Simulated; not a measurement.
# Point defect B interstitial in MgB2 (P6/mmm)

Level of theory: PBE, PAW (plane waves to 420 eV). Set-up: 108-site cell; 4×4×4 shifted k-points; start: void with 2B nearest, no. 1; not converged in cell size; the relaxation kept the symmetry of the starting site; relaxed from one start, so a lower configuration may exist; flagged in the runs: a host that isn't quite at rest in this cell.

Neighbours after relaxation, in Å: of the B atom: B 1.77, B 1.77, B 1.77, B 1.77, B 1.77, B 1.77.

Formation energies E_f are those of the neutral cell. Chemical conditions: B-richest allowed (Δμ(B) = -0.15 eV, bounded by MgB4 (Pnma); only phases computed here count, gases as isolated molecules at 0 K); Mg-rich (Δμ(B) = -0.20 eV; only phases computed here count, gases as isolated molecules at 0 K). Reference phases: B: alpha boron.

The name describes the start; the neighbours show where the atoms ended.

```
charge         moment (μB)  largest move off a lattice site (Å)  E_f, B-richest allowed (eV)  E_f, Mg-rich (eV)
------  ------------------  -----------------------------------  ---------------------------  -----------------
0       not spin-polarised                                 0.41                         1.70               1.75
```

Flagged in the runs: a host that isn't quite at rest in this cell.
